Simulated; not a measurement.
Starting structure for a constructed model of the (110) surface of bcc Fe, ferromagnetic, from a spin-polarised start, a pseudomorphic layer of V in the host's stacking (bottom of the slab: a bare face, its two planes held).

```
CELL_PARAMETERS angstrom
      2.45146     0.00000     0.00000
     -0.81715     2.31126     0.00000
      0.00000     0.00000    29.00000
ATOMIC_POSITIONS crystal
  Fe 0.50000 0.50000 0.28243
  Fe 0.00000 0.00000 0.35145
  Fe 0.50000 0.50000 0.42047
  Fe 0.00000 0.00000 0.48949
  Fe 0.50000 0.50000 0.55851
  Fe 0.00000 0.00000 0.62753
  V  0.50000 0.50000 0.71757
```

Calculation: PBE (plane waves to 420 eV, PAW).

Model: 7-atom slab, 12.6 Å thick at the start, 16x16x1 mesh, Fermi-Dirac 0.1 eV, dipole correction, 2 atoms held, the rest relaxed; held to the start's symmetry, so lower structures may exist; spin-polarised, no spin-orbit, no U. Held atoms (counted from 1): 1, 2.

**Question.** Which atoms move most when this structure relaxes, how far, and what energy is gained?

**Answer.** the energy falls by 0.48 eV. The run ends with a moment of 13.3 μB a cell. It is one candidate, not shown to be the stable structure of the face. Moves over a fifth of the largest (Å, atoms counted from 1):

```csv
atom,Δx,Δy,Δz
V7,0.00,0.00,-0.54
```

Path of the relaxation:

```
step  E − E_final (eV)  largest force component (eV/Å)
----  ----------------  ------------------------------
1                0.482                           1.277
2                0.156                           0.948
3                0.017                           0.257
4                0.001                           0.020
5                0.000                           0.004
```
